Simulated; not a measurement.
A 65-atom cell of P interstitial in silicon, charge +1, off equilibrium (a step of a relaxation). Calculation: PBE, PAW (plane waves to 420 eV). 2×2×2 shifted k-points, no spin polarisation. The relaxation began from the geometry relaxed at the charge before, with small random moves. Other starts of this defect can end lower.

```
65
Lattice="10.940 0.000 0.000 0.000 10.940 0.000 0.000 0.000 10.940" Properties=species:S:1:pos:R:3 pbc="T T T"
Si    -0.016    -0.021     0.004
Si    -0.022     2.716     2.740
Si     1.336     1.334     1.387
Si     1.326     4.075     4.121
Si     2.720    -0.023     2.740
Si     2.675     2.671    -0.021
Si     4.089     1.316     4.128
Si     4.076     4.071     1.263
Si     0.001    -0.004     5.489
Si    -0.002     2.718     8.206
Si     1.380     1.379     6.825
Si     1.346     4.093     9.576
Si     2.722    -0.002     8.207
Si     2.748     2.748     5.453
Si     4.097     1.343     9.575
Si     4.076     4.084     6.899
Si    -0.016     5.460    -0.006
Si    -0.015     8.208     2.745
Si     1.326     6.879     1.326
Si     1.349     9.568     4.108
Si     2.602     5.456     2.727
Si     2.742     8.215    -0.011
Si     4.083     6.965     4.127
Si     4.092     9.578     1.367
Si    -0.018     5.462     5.489
Si    -0.019     8.200     8.225
Si     1.336     6.815     6.874
Si     1.357     9.570     9.575
Si     2.716     5.461     8.233
Si     2.672     8.225     5.532
Si     4.091     6.833     9.570
Si     4.097     9.571     6.858
Si     5.463    -0.018    -0.006
Si     5.463     2.610     2.722
Si     6.885     1.328     1.323
Si     6.959     4.075     4.104
Si     8.211    -0.015     2.747
Si     8.223     2.736    -0.013
Si     9.575     1.344     4.108
Si     9.583     4.091     1.365
Si     5.466    -0.021     5.488
Si     5.466     2.716     8.231
Si     6.816     1.335     6.871
Si     6.835     4.090     9.573
Si     8.201    -0.020     8.224
Si     8.228     2.671     5.531
Si     9.576     1.353     9.571
Si     9.569     4.095     6.857
Si     5.472     5.469    -0.030
Si     5.476     8.243     2.728
Si     6.804     6.801     1.400
Si     6.839     9.579     4.113
Si     8.246     5.475     2.725
Si     8.176     8.174     0.030
Si     9.581     6.832     4.115
Si     9.556     9.555     1.370
Si     5.466     5.477     5.612
Si     5.459     8.205     8.219
Si     6.885     6.882     6.876
Si     6.837     9.554     9.589
Si     8.206     5.452     8.219
Si     8.223     8.219     5.464
Si     9.554     6.835     9.586
Si     9.574     9.572     6.852
P      4.790     4.788     3.454
```

### Question
Which atoms (counted from 1) feel the largest forces, and how much energy is released by the end of this relaxation?

### Answer

```json
[
 {"atom": "Si23", "Fx": "0.00", "Fy": "-0.12", "Fz": "-0.14", "size (eV/Å)": "0.19"},
 {"atom": "Si21", "Fx": "0.12", "Fy": "0.13", "Fz": "-0.01", "size (eV/Å)": "0.17"},
 {"atom": "Si4", "Fx": "-0.15", "Fy": "0.02", "Fz": "0.03", "size (eV/Å)": "0.16"}
]
```
Relaxation lowers the energy by 0.009 eV.
